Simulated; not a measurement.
rock salt SnTe, (001) cell, strained to PbTe (held in plane at the lattice of PbTe): strain +2.49 and +2.49 % in plane, -0.17 % along the normal after relaxing.

```yaml
crystal:
  lattice:
    - [4.64529, 0.00000, 0.00000]
    - [0.00000, 4.64529, 0.00000]
    - [0.00000, 0.00000, 6.39930]
  atoms:
    - { symbol: Sn, position: [0.00000, 0.00000, 0.00000] }
    - { symbol: Te, position: [0.50000, 0.50000, 0.00000] }
    - { symbol: Sn, position: [0.50000, 0.50000, 0.50000] }
    - { symbol: Te, position: [0.00000, 0.00000, 0.50000] }
```

Methods: PBE (plane waves to 420 eV, PAW); r2SCAN (plane waves to 500 eV, PAW); PBE with spin-orbit coupling (plane waves to 420 eV, PAW); HSE06 (plane waves to 420 eV, PAW); HSE06 with spin-orbit coupling (plane waves to 420 eV, PAW). Geometries and values that name no level are of the first. Values not marked SOC have no spin–orbit coupling. Its k-point mesh 7×7×5, Fermi–Dirac width 0.01 eV. HSE06 ran on meshes of its own (4×4×3); its edges and gaps are taken over the mesh and over extra points off it, mostly where PBE has its edges.

All levels ran on one geometry.

```tsv
level	mesh	gap (eV)	valence edge over the mean potential (eV)	conduction edge (eV)
PBE	7×7×5	0.15	0.80	0.94
r2SCAN	7×7×5	0.28	0.79	1.07
HSE06	4×4×3	___	___	___
PBE+SOC	7×7×5	under 0.05	–	–
HSE06+SOC	4×4×3	___	___	___
```

### Question
Fill in the missing entries.

### Answer

- HSE06, gap (eV): 0.41
- HSE06, valence edge over the mean potential (eV): 0.66
- HSE06, conduction edge (eV): 1.07
- HSE06+SOC, gap (eV): 0.22
- HSE06+SOC, valence edge over the mean potential (eV): 0.71
- HSE06+SOC, conduction edge (eV): 0.93
